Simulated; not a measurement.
Step 5 of the relaxation of H interstitial started on Cl in rock-salt NaCl, charge 0: positions (Å) and forces (eV/Å). Level of theory: PBE, PAW (plane waves to 420 eV). 2×2×2 shifted k-points, spin-polarised from a moment of 1 μB. The relaxation began from the geometry relaxed at the charge before, with small random moves. Other starts of this defect can end lower.

```
65
Lattice="11.3949 0.0000 0.0000 0.0000 11.3949 0.0000 0.0000 0.0000 11.3949" Properties=species:S:1:pos:R:3:forces:R:3 pbc="T T T"
Na     0.1856    -0.0157    -0.1288   -0.0994    0.0010    0.0690
Na    -0.0030     2.8492     2.8426   -0.0083   -0.0646   -0.0077
Na     2.8403    -0.0152     2.8561    0.0283    0.0000    0.0066
Na     2.8817     2.8489     0.0021    0.0007   -0.0099    0.0029
Cl     0.0748    -0.0143     2.9211    0.3463   -0.0010    0.3521
Cl     0.0323     2.8383    -0.0156    0.0063   -0.0023    0.0074
Cl     2.9191    -0.0157    -0.0112   -0.0215    0.0014   -0.0034
Cl     2.8459     2.8366     2.8462    0.0190    0.0213    0.0038
Na     0.0109    -0.0147     5.6877    0.0067   -0.0007    0.0277
Na     0.0204     2.8459     8.5346   -0.0071   -0.0117    0.0035
Na     2.8951    -0.0153     8.5172   -0.0132   -0.0008    0.0149
Na     2.8518     2.8320     5.6968   -0.0027   -0.0014   -0.0036
Cl     0.0302    -0.0151     8.5089    0.0140   -0.0002    0.0118
Cl     0.0014     2.8367     5.6932    0.0034    0.0219    0.0162
Cl     2.8526    -0.0156     5.6981    0.0347   -0.0002    0.0352
Cl     2.8679     2.8321     8.5493    0.0031    0.0055   -0.0034
Na     0.0331     5.6824    -0.0077   -0.0095    0.0005    0.0049
Na    -0.0041     8.5162     2.8434   -0.0084    0.0641   -0.0092
Na     2.8525     5.6821     2.8534   -0.0040   -0.0006    0.0003
Na     2.8799     8.5156     0.0019    0.0017    0.0093    0.0021
Cl    -0.0005     5.6825     2.8451    0.0013   -0.0005    0.0034
Cl     0.0312     8.5273    -0.0156    0.0068    0.0001    0.0072
Cl     2.8723     5.6822     0.0026   -0.0009   -0.0004   -0.0025
Cl     2.8444     8.5270     2.8455    0.0200   -0.0196    0.0055
Na     0.0091     5.6821     5.6984    0.0004    0.0002   -0.0041
Na     0.0193     8.5184     8.5340   -0.0059    0.0123    0.0040
Na     2.8693     5.6815     8.5466   -0.0004    0.0011    0.0003
Na     2.8510     8.5314     5.6961   -0.0029    0.0021   -0.0019
Cl     0.0186     5.6822     8.5432    0.0024    0.0006    0.0009
Cl     0.0004     8.5278     5.6923    0.0041   -0.0213    0.0183
Cl     2.8560     5.6819     5.7000    0.0018    0.0004    0.0035
Cl     2.8673     8.5316     8.5496    0.0032   -0.0047   -0.0051
Na     5.7116    -0.0149     0.0118    0.0008   -0.0001   -0.0018
Na     5.6887     2.8463     2.8652    0.0016   -0.0122   -0.0061
Na     8.4171    -0.0161     3.0309    0.0803    0.0012   -0.1092
Na     8.5728     2.8778     0.0245    0.0040   -0.1066    0.0033
Cl     5.6601    -0.0152     2.8761    0.0135    0.0003    0.0164
Cl     5.7271     2.8363     0.0198   -0.0304    0.0301   -0.0033
Cl     8.4784    -0.0159    -0.0610   -0.4152    0.0017   -0.4238
Cl     8.5327     2.8376     2.8791    0.0093   -0.0020    0.0055
Na     5.6718    -0.0152     5.7407    0.0148    0.0006   -0.0131
Na     5.7204     2.8327     8.5657    0.0049   -0.0046    0.0043
Na     8.5613    -0.0147     8.5561   -0.0026    0.0005    0.0137
Na     8.5527     2.8501     5.7265    0.0016   -0.0118    0.0031
Cl     5.7173    -0.0146     8.5626   -0.0415   -0.0004   -0.0415
Cl     5.7048     2.8328     5.7132   -0.0044    0.0047    0.0028
Cl     8.5393    -0.0156     5.7660   -0.0053    0.0012   -0.0260
Cl     8.5694     2.8363     8.5731   -0.0029    0.0286   -0.0292
Na     5.7130     5.6830     0.0138    0.0060   -0.0004    0.0000
Na     5.6863     8.5195     2.8646    0.0045    0.0103   -0.0054
Na     8.5417     5.6816     2.8781    0.0043    0.0019   -0.0079
Na     8.5718     8.4885     0.0253    0.0039    0.1041    0.0028
Cl     5.6971     5.6822     2.8632    0.0020    0.0013    0.0043
Cl     5.7254     8.5290     0.0199   -0.0285   -0.0307   -0.0037
Cl     8.5684     5.6824     0.0199    0.0017    0.0012    0.0006
Cl     8.5323     8.5275     2.8786    0.0076    0.0000    0.0072
Na     5.7026     5.6827     5.7145   -0.0011   -0.0006   -0.0011
Na     5.7208     8.5327     8.5652    0.0022    0.0045    0.0059
Na     8.5637     5.6831     8.5587    0.0000   -0.0009    0.0080
Na     8.5513     8.5150     5.7276    0.0030    0.0111    0.0006
Cl     5.7171     5.6825     8.5619   -0.0052    0.0000   -0.0046
Cl     5.7045     8.5323     5.7137   -0.0055   -0.0054    0.0009
Cl     8.5529     5.6826     5.7192   -0.0021    0.0000   -0.0037
Cl     8.5682     8.5298     8.5734   -0.0014   -0.0308   -0.0291
H     -1.4663    -0.0147     1.3696    0.0602    0.0005    0.0699
```

The cell's energy here lies 0.31 eV above the relaxed end, reached after 16 steps.
